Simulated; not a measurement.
The reference is Al₂Au (space group Fm-3m, No. 225; a = 6.0611 Å; relaxed with 0.1 eV smearing). Axes: x, y, z lie along the cube axes.

Computed with PBE, PAW, 420 eV (no SOC).

Now apply this change: tensile biaxial strain of 2.50 % in the plane normal to [111], as in epitaxy on a mismatched substrate; the out-of-plane cell vector and the atoms relax.

### Question
How does this affect the in-plane stress and ratio −ε⊥/ε∥?

### Answer
The mean in-plane stress (compression positive) amounts to -4.4 GPa; the ratio −ε⊥/ε∥ comes out as 0.76.

Whether these cells are dynamically stable was not tested.
